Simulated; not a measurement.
Starting geometry of a relaxation of a model of amorphous In$_{30}$O$_{45}$, as a machine-learned potential (CHGNet) left it. It is a model cell: composition and starting density were chosen by hand, and all elements were melted together.

```
CELL_PARAMETERS angstrom
     10.10398     0.00000     0.00000
      0.00000    10.10398     0.00000
      0.00000     0.00000    10.10398
ATOMIC_POSITIONS crystal
  In 0.19891 0.05789 0.95668
  In 0.53999 0.87147 0.40021
  In 0.29421 0.68250 0.49429
  In 0.52540 0.54308 0.32144
  In 0.26026 0.05387 0.34642
  In 0.55800 0.18547 0.26554
  In 0.73766 0.67483 0.57225
  In 0.94422 0.88534 0.41645
  In 0.74864 0.73994 0.18761
  In 0.07416 0.55579 0.27964
  In 0.80840 0.03657 0.01112
  In 0.44430 0.86621 0.07422
  In 0.74378 0.39710 0.11309
  In 0.61884 0.86533 0.82619
  In 0.00528 0.18586 0.21015
  In 0.52039 0.53589 0.95097
  In 0.79766 0.33829 0.76817
  In 0.51091 0.19459 0.88725
  In 0.88349 0.63854 0.92103
  In 0.04702 0.50810 0.61974
  In 0.34490 0.99213 0.66493
  In 0.79693 0.37755 0.43424
  In 0.02254 0.84823 0.72745
  In 0.03560 0.14977 0.60188
  In 0.06132 0.83836 0.12979
  In 0.31007 0.38235 0.15021
  In 0.09279 0.36516 0.92817
  In 0.38030 0.31734 0.53203
  In 0.67637 0.08018 0.60727
  In 0.25608 0.67972 0.86627
  O  0.70143 0.07681 0.82312
  O  0.53388 0.73946 0.22601
  O  0.15778 0.03681 0.16320
  O  0.82032 0.22822 0.58836
  O  0.97170 0.70821 0.57627
  O  0.87809 0.41389 0.94670
  O  0.34978 0.24910 0.31089
  O  0.26596 0.49109 0.58957
  O  0.81789 0.26147 0.25779
  O  0.64488 0.19272 0.06851
  O  0.66317 0.88551 0.03217
  O  0.47882 0.18037 0.67003
  O  0.63956 0.05623 0.40585
  O  0.80828 0.48767 0.61872
  O  0.06977 0.57428 0.83240
  O  0.09774 0.37723 0.14770
  O  0.88042 0.92797 0.19808
  O  0.41047 0.00710 0.89409
  O  0.28457 0.25150 0.96564
  O  0.33432 0.89111 0.46351
  O  0.90393 0.97575 0.60653
  O  0.98627 0.15291 0.99633
  O  0.04036 0.08239 0.39283
  O  0.23719 0.77966 0.68606
  O  0.03056 0.31843 0.73048
  O  0.95616 0.84858 0.92754
  O  0.10481 0.76527 0.33353
  O  0.23575 0.83248 0.01428
  O  0.43992 0.00234 0.23142
  O  0.60158 0.37909 0.83980
  O  0.30959 0.51190 0.97291
  O  0.46683 0.73075 0.89840
  O  0.00920 0.42741 0.42744
  O  0.54832 0.90807 0.63430
  O  0.70497 0.59775 0.02874
  O  0.74133 0.53000 0.29150
  O  0.29521 0.55362 0.30461
  O  0.51967 0.66405 0.49791
  O  0.75428 0.79341 0.40191
  O  0.95404 0.65111 0.13085
  O  0.75656 0.72210 0.77120
  O  0.51864 0.42325 0.14105
  O  0.56827 0.35328 0.42656
  O  0.14492 0.02622 0.75648
  O  0.24639 0.15147 0.54279
```

Calculation: PBE, scalar-relativistic without spin-orbit coupling (plane waves to 420 eV, PAW). Sampling: the zone centre alone; Fermi-Dirac width 0.02 eV; no spin polarisation. The cell may change its volume and shape.

Neighbours within In-In 3.12 Å, In-O 2.74 Å, O-O 1.58 Å count as bonded. Two cations that share two anions don't count as bonded, nor two that share one unless they lie closer than In-In 3.04 Å.

**Question.** What does the relaxation do?

**Answer.** The energy falls by 12 meV/atom in 18 steps, and the largest force component goes from 0.34 to 0.018 eV/Å. The calculation finished and met its thresholds. The volume changes by -0.1 %, to 1031.0 Å³ (the energy change holds a step of up to some meV/atom where a fresh plane-wave basis is taken at the new cell). Stress components of up to 0.0 GPa stay. Mean coordination at one set of cut-offs (metal atoms count anions alone where O, N, F or Cl are present): In 5.87 to 5.83, O 3.91 to 3.89.

**Question.** Which 12 atoms move most, and how (Å, apart from the cell's own change and a common shift)?

**Answer.** 
```json
[
 {"atom": "O35", "dx": "0.58", "dy": "0.18", "dz": "-0.03"},
 {"atom": "In3", "dx": "-0.29", "dy": "0.30", "dz": "0.27"},
 {"atom": "In7", "dx": "-0.46", "dy": "0.11", "dz": "0.16"},
 {"atom": "O67", "dx": "-0.02", "dy": "-0.33", "dz": "-0.31"},
 {"atom": "O73", "dx": "-0.06", "dy": "0.32", "dz": "0.20"},
 {"atom": "O54", "dx": "0.14", "dy": "0.25", "dz": "0.24"},
 {"atom": "In6", "dx": "0.23", "dy": "-0.23", "dz": "-0.13"},
 {"atom": "O71", "dx": "0.22", "dy": "0.19", "dz": "-0.09"},
 {"atom": "O68", "dx": "-0.26", "dy": "0.10", "dz": "-0.10"},
 {"atom": "O37", "dx": "0.25", "dy": "-0.11", "dz": "-0.07"},
 {"atom": "O50", "dx": "-0.09", "dy": "0.21", "dz": "0.11"},
 {"atom": "In27", "dx": "0.15", "dy": "0.16", "dz": "-0.08"}
]
```
